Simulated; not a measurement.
The reference is InSb in the zinc blende structure (space group F-43m, No. 216; a = 6.6350 Å).

Method: PBE, PAW, cutoff 420 eV, without spin-orbit coupling, earlier PAW set.

Before the change:

| Property | Value |
|---|---|
| Density | 5.38 g/cm³ |
| Gap character | absent |

Modification: Al takes the place of In on all its sites; the structure is relaxed again.

Tabulated Pauling electronegativity and covalent radius: In 1.78, 1.42 Å; Al 1.61, 1.21 Å.

Problem. How does this affect the density and gap character?

Solution. The density decreases by 1.29 g/cm³ (5.38 g/cm³ → 4.09 g/cm³); the gap character goes from absent to indirect, Γ → L.

With Sb present, leaving out spin-orbit coupling can change the band edges. Whether these cells are dynamically stable was not tested. The final runs are not spin-polarised.
